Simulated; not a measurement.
Consider BN in the h-BN type structure (space group P6_3/mmc, No. 194; a = 2.506 Å, c = 6.616 Å; layered, stacked along the Cartesian z axis). Axes: x lies along a and z along c of the hexagonal cell.

Calculations: Kohn–Sham DFT with the PBE-D3(BJ) functional, run with PAW and 420 eV plane waves, without spin-orbit coupling, earlier PAW set.

Strains are applied to the cell and any free atomic positions relax; under biaxial strain the out-of-plane vector relaxes too.

One change was made to it. Results:

The smallest direct gap rises by 0.08 eV (4.64 eV → 4.72 eV); the band gap goes up by 0.04 eV, from 4.24 eV to 4.28 eV; the shortest interatomic distance falls by 0.016 Å, from 1.447 Å to 1.431 Å.

Problem. Which change produced these results?
(A) biaxial strain −1.11 %, plane normal [001], relaxed out of plane
(B) uniaxial strain ε_yy = −5.33 %
(C) tensor shear ε_xz = −0.67 %
(D) biaxial strain +4.03 %, plane normal [001], relaxed out of plane

Solution. A, biaxial strain −1.11 %, plane normal [001], relaxed out of plane. For comparison, the smallest direct gap in the other runs: biaxial strain +4.03 %, plane normal [001], relaxed out of plane gives 4.33 eV; uniaxial strain ε_yy = −5.33 % gives 4.68 eV; tensor shear ε_xz = −0.67 % gives 4.61 eV.

Stability against distortions was not tested.
